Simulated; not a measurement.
C interstitial in hexagonal diamond (metastable C, P6_3/mmc): one set of geometries, relaxed with PBE, evaluated (PAW, plane waves to 420 eV, 500 eV under r2SCAN) with PBE, r2SCAN.

Set-up: 128-site cell; 2×2×2 Γ-centred k-points; start: void with 6C nearest, no. 2; charged states image-corrected; finite-size errors of tenths of an eV; flagged in the runs: a host whose relaxation on this sampling wasn't shown to rest.

```json
[
 {"quantity": "host gap (eV)", "PBE": "3.35", "r2SCAN": "3.63"},
 {"quantity": "ε(+1/0) above the VBM (eV)", "PBE": "1.23", "r2SCAN": "1.59"},
 {"quantity": "ε(0/−1) above the VBM (eV)", "PBE": "2.01", "r2SCAN": "1.81"},
 {"quantity": "largest moment on one atom at charge +1 (μB)", "PBE": "0.20", "r2SCAN": "0.25"},
 {"quantity": "neutral formation energy against graphite (eV)", "PBE": "12.22", "r2SCAN": "12.61"},
 {"quantity": "largest moment on one atom at charge −1 (μB)", "PBE": "0.24", "r2SCAN": "0.27"}
]
```

PBE gives a narrower gap than r2SCAN, the highest level run. The two levels shift in opposite directions: PBE puts ε(+1/0) lower above the valence-band maximum but ε(0/−1) higher, so the neutral defect is stable over a wider range of Fermi levels under PBE.

The program is a code for electronic structure.
